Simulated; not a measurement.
**Pressure series in LaFeAsO**

The reference is LaFeAsO (space group P4/nmm, No. 129; a = 3.9664 Å, c = 8.4764 Å; non-magnetic).

Cell and atoms are relaxed at each pressure.

The values are results of PBEsol, PAW, 420 eV (without spin-orbit coupling), not measurements.

Two rows of this table had their results exchanged by mistake.

```tsv
pressure	volume per atom (Å³)	shortest distance (Å)	band gap
pressure −2 GPa	17.02	2.314	zero
pressure −1 GPa	16.84	2.310	zero
pressure 0.3 GPa	16.62	2.305	zero
pressure 0.7 GPa	16.56	2.304	zero
pressure 1.5 GPa	16.43	2.301	zero
pressure 3 GPa	15.63	2.282	zero
pressure 5 GPa	15.94	2.290	zero
pressure 7.5 GPa	16.21	2.296	zero
pressure 10 GPa	15.35	2.275	zero
```

**Question.** Which two?

**Answer.** The rows for pressure 3 GPa and pressure 7.5 GPa: the volume has to fall steadily with pressure, so 16.21 Å³ belongs to pressure 3 GPa and 15.63 Å³ to pressure 7.5 GPa.

Load acts through the strain it causes; cell and atoms are relaxed under it. Stability against distortions was not tested. No other phases were tried under pressure. Starting moments died away, wholly or in part, for the base; another magnetic solution may exist. No Hubbard U is applied and the magnetic state is the run's own (LaFeAsO not spin-polarised; LaFeAsO non-magnetic); other magnetic orders, which need larger cells, were not tried and can change the gap. The base started in P2_1/c and relaxed to P4/nmm at this level. All final runs are without spin polarisation.
